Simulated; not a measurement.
One system, several functionals: NaF (rock salt), {100} plane, cut in the gap of 2.35 Å between FNa and FNa layers, slip along 1/2<110>

Plane waves (420 eV; r2SCAN 500 eV), PAW. Every level runs on PBE's geometry and lattice, references too; where a level's own lattice differs, its energies carry a bias. One fault in a tilted cell, atoms relaxed along the normal alone, height held. The relaxation kept the symmetry of its start, so a lower minimum of less symmetry isn't excluded. Γ-centred 8×8×2 mesh, Fermi-Dirac smearing of 0.05 eV. Spin-orbit coupling is left out.

```tsv
level	highest fault energy of the shifts 1/6, 1/3, 1/2 and 2/3 (J/m²)	pressure of the bulk reference at PBE's lattice (GPa)	cost of a single point against PBEsol's (rough)
LDA	0.57	(withheld)	1
PBEsol	0.59	(withheld)	1
PBE	0.62	0.0	like PBEsol
r2SCAN	0.62	(withheld)	2
```

Task: Fill in the missing entries.

Result: 
- LDA, pressure of the bulk reference at PBE's lattice (GPa): -5.9
- PBEsol, pressure of the bulk reference at PBE's lattice (GPa): -2.0
- r2SCAN, pressure of the bulk reference at PBE's lattice (GPa): -3.2
